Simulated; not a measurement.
# Ga(P,As) alloys, zinc blende start, 32-atom cells

Cells and atoms relaxed. Order is of the mixed sites (0 random, negative unlike neighbours favoured); cells of high symmetry are ordered arrangements. Enthalpies are against end members in the zinc blende type.

All values below come from PBE (plane waves to 420 eV, PAW). No spin–orbit coupling; PBE gaps are too small against experiment.

```tsv
site fractions	space group	order in the first shell	volume (Å³/atom)	mixing enthalpy (meV a site of the first mixed sublattice)	PBE gap (eV)
(1) P 0.125, As 0.875	Fmm2	-0.05	23.31	6	0.32
(2) P 0.250, As 0.750	P1	-0.06	22.95	10	0.48
(3) P 0.375, As 0.625	P1	-0.07	22.59	12	0.65
(4) P 0.375, As 0.625	P1	-0.07	22.59	12	0.65
(5) P 0.500, As 0.500	P1	-0.08	22.24	14	0.81
(6) P 0.500, As 0.500	C2	0.00	22.22	12	0.81
(7) P 0.500, As 0.500	P-4m2	-0.33	22.21	18	0.82
(8) P 0.500, As 0.500	P1	-0.04	22.22	13	0.82
(9) P 0.625, As 0.375	Cm	-0.07	21.86	13	1.00
(10) P 0.625, As 0.375	Fmm2	-0.02	21.87	12	0.99
(11) P 0.625, As 0.375	C222	-0.24	21.86	16	0.99
(12) P 0.625, As 0.375	P1	-0.11	21.86	13	1.00
(13) P 0.750, As 0.250	P1	-0.06	21.52	10	1.18
(14) P 0.875, As 0.125	Fmm2	-0.05	21.19	6	1.38
```
